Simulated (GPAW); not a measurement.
# Worked example: self-consistent single point of TiSi₂ (Fddd, 6 atoms in the cell) in GPAW

Method of the run: PBE, GPAW PAW datasets PBE (gpaw-data 1.0.1) (plane waves; GPAW 25.7.0).

This input was run:

```python
from ase import Atoms
from ase.units import GPa
from gpaw import GPAW, PW

atoms = Atoms(['Ti', 'Ti', 'Si', 'Si', 'Si', 'Si'],
              cell=[[0.000000, 4.208100, 4.356684],
                    [2.442079, 0.000000, 4.356684],
                    [2.442079, 4.208100, 0.000000]],
              scaled_positions=[[0.500000, 0.500000, 0.500000],
                                [0.750000, 0.750000, 0.750000],
                                [0.837430, 0.162570, 0.837430],
                                [0.162570, 0.837430, 0.162570],
                                [0.412570, 0.087430, 0.412570],
                                [0.087430, 0.412570, 0.087430]],
              pbc=True)

calc = GPAW(mode=PW(800),
            xc='PBE',
            kpts=(7, 7, 7),
            occupations={'name': 'methfessel-paxton', 'width': 0.05, 'order': 0},
            nbands=-12,
            convergence={'density': 1e-05},
            symmetry={'symmorphic': False, 'tolerance': 0.0005},
            maxiter=120,
            txt='-')

atoms.calc = calc

energy = atoms.get_potential_energy()
print('Energy (eV):', round(energy, 6))
forces = atoms.get_forces()
print('Forces (eV/Ang):')
print(forces.round(5))
stress = atoms.get_stress()
print('Stress (GPa, Voigt):', (stress / GPa).round(4))
```

Output, abridged:

```
Input parameters:
  convergence: {density: 1e-05}
  kpts: [7 7 7]
  maxiter: 120
  mode: {ecut: 800.0,
         name: pw}
  nbands: -12
  occupations: {name: methfessel-paxton,
                order: 0,
                width: 0.05}
  symmetry: {symmorphic: False,
             tolerance: 0.0005}
  xc: PBE

species:
  Ti:
    name: Titanium
    Z: 22.0
    valence: 12
    core: 10
    charge: 0.0
    file: Ti.PBE.gz

    # Using partial waves for Ti as LCAO basis

  Si:
    name: Silicon
    Z: 14.0
    valence: 4
    core: 10
    charge: 0.0
    file: Si.PBE.gz

    # Using partial waves for Si as LCAO basis

Reference energy: -77993.405564  # eV

Spin-paired calculation

site-packages/gpaw/utilities/gpts.py:44: UserWarning: Initial realspace grid (40,36,32) inconsistent with symmetries.
site-packages/gpaw/utilities/gpts.py:71: UserWarning: Using symmetrized grid: (40,40,40).

  warnings.warn('Using symmetrized grid: ({},{},{}).\n'.format(*N_c))
Convergence criteria:
 Maximum [total energy] change in last 3 cyles: 0.0005 eV / valence electron
 Maximum integral of absolute [dens]ity change: 1e-05 electrons / valence electron
 Maximum integral of absolute [eigenst]ate change: 4e-08 eV^2 / valence electron
 Maximum number of scf [iter]ations: 120

Symmetries present (total): 8
Symmetries with fractional translations: 4
343 k-points: 7 x 7 x 7 Monkhorst-Pack grid
64 k-points in the irreducible part of the Brillouin zone
       k-points in crystal coordinates                weights
   0:     0.00000000    0.00000000    0.00000000          1/343
   1:     0.00000000    0.14285714    0.14285714          2/343
   2:     0.00000000    0.28571429    0.28571429          2/343
   [... 7 lines left out ...]
          ...
  63:     0.42857143    0.42857143    0.42857143          8/343

Wave functions: Plane wave expansion
  Cutoff energy: 800.000 eV
  Number of coefficients (min, max): 4570, 4644
  Pulay-stress correction: 0.000000 eV/Ang^3 (de/decut=0.000000)

Occupation numbers: Methfessel-Paxton:
  width: 0.0500  # eV
  order: 0

Eigensolver

Densities:
  Coarse grid: 40*40*40 grid
  Fine grid: 80*80*80 grid
  Total Charge: 0.000000

Density mixing:
  Method: separate
  Backend: pulay
  Linear mixing parameter: 0.05
  old densities: 5
  Damping of long wavelength oscillations: 50

Hamiltonian:
  XC and Coulomb potentials evaluated on a 80*80*80 grid
  External potential:
    NoExternalPotential

XC parameters: PBE with 2 nearest neighbor stencil

Number of atoms: 6
Number of atomic orbitals: 42
Number of bands in calculation: 32
Number of valence electrons: 40
Bands to converge: occupied

Density initialized from atomic densities
  32 bands from LCAO basis set

Atomic positions and initial magnetic moments

Positions:
   0 Ti     2.442079    4.208100    4.356684    ( 0.0000,  0.0000,  0.0000)
   1 Ti     3.663119    6.312150    6.535026    ( 0.0000,  0.0000,  0.0000)
   2 Si     2.442079    7.047978    4.356684    ( 0.0000,  0.0000,  0.0000)
   3 Si     2.442079    1.368222    4.356684    ( 0.0000,  0.0000,  0.0000)
   4 Si     1.221040    3.472272    2.178342    ( 0.0000,  0.0000,  0.0000)
   5 Si     1.221040    0.735828    2.178342    ( 0.0000,  0.0000,  0.0000)

Unit cell:
           periodic     x           y           z      points  spacing
  1. axis:    yes    0.000000    4.208100    4.356684    40     0.0950
  2. axis:    yes    2.442079    0.000000    4.356684    40     0.0950
  3. axis:    yes    2.442079    4.208100    0.000000    40     0.0950

  Lengths:   6.057128   4.994441   4.865373
  Angles:   75.793131  53.066908  51.139961

Effective grid spacing dv^(1/3) = 0.1118

     iter     time        total  log10-change:
                         energy   eigst   dens
iter:   1 --:--:--   -38.391785
iter:   2 --:--:--   -38.458385   -0.75  -1.22
iter:   3 --:--:--   -38.714679   -0.80  -1.23
iter:   4 --:--:--   -38.415856   -2.50  -1.58
iter:   5 --:--:--   -38.238972   -1.74  -1.77
iter:   6 --:--:--   -38.248180   -2.81  -2.04
iter:   7 --:--:--   -38.231442c  -2.70  -2.14
iter:   8 --:--:--   -38.229905c  -3.23  -2.64
iter:   9 --:--:--   -38.229994c  -4.21  -2.69
iter:  10 --:--:--   -38.229505c  -3.91  -2.98
iter:  11 --:--:--   -38.229526c  -4.82  -3.56
iter:  12 --:--:--   -38.229510c  -5.61  -3.59
iter:  13 --:--:--   -38.229509c  -6.40  -3.60
iter:  14 --:--:--   -38.229545c  -5.10  -3.74
iter:  15 --:--:--   -38.229512c  -5.96  -3.62
iter:  16 --:--:--   -38.229505c  -6.25  -4.07
iter:  17 --:--:--   -38.229504c  -6.55  -4.44
iter:  18 --:--:--   -38.229505c  -7.84c -4.64
iter:  19 --:--:--   -38.229504c  -7.94c -4.70
iter:  20 --:--:--   -38.229504c  -8.13c -4.77
iter:  21 --:--:--   -38.229504c  -8.78c -4.83
iter:  22 --:--:--   -38.229504c  -8.67c -4.90
iter:  23 --:--:--   -38.229504c  -9.17c -4.95
iter:  24 --:--:--   -38.229504c -10.04c -4.97
iter:  25 --:--:--   -38.229504c  -9.18c -5.00
iter:  26 --:--:--   -38.229504c  -8.37c -5.07c

Converged after 26 iterations.

Dipole moment: (-3.338158, -5.752190, -5.955294) |e|*Ang

Energy contributions relative to reference atoms: (reference = -77993.405564)

Kinetic:        +23.856558
Potential:      -20.042485
External:        +0.000000
XC:             -41.987827
Entropy (-ST):   -0.003099
Local:           -0.054200
SIC:             +0.000000
--------------------------
Free energy:    -38.231054
Extrapolated:   -38.229504

Showing only first 2 kpts
 Kpt  Band  Eigenvalues  Occupancy
  0    18      7.26236    2.00000
  0    19      7.70288    2.00000
  0    20      8.15698    2.00000
  0    21     10.91790    0.00000

  1    18      8.26519    2.00000
  1    19      8.37988    2.00000
  1    20      8.49953    2.00000
  1    21     10.72921    0.00000

Fermi level: 9.00484

No gap
No difference between direct/indirect transitions
Energy (eV): -38.229504

Forces in eV/Ang:
  0 Ti    0.00000    0.00000    0.00000
  1 Ti    0.00000    0.00000    0.00000
  2 Si    0.00000    0.01133   -0.00000
  3 Si   -0.00000   -0.01133   -0.00000
  4 Si    0.00000   -0.01133   -0.00000
  5 Si   -0.00000    0.01133   -0.00000

Stress tensor:
     0.035068     0.000000     0.000000
     0.000000     0.038063     0.000000
     0.000000     0.000000     0.042655
Stress (GPa, Voigt): [5.6185 6.0984 6.834  0.     0.     0.    ]
```

The run converged in 26 iterations. GPAW prints stress with tension positive.

The starting cell comes from a database of computed structures (which also holds hypothetical and non-ambient phases and stackings), without a prior relaxation at this level. Its lattice was rescaled by a random factor within 2.5 % of one. Spin polarisation is off. With a pressure of about -6 GPa the cell is away from its equilibrium volume at this level.

Cost on one core of a shared machine: roughly 10 min.
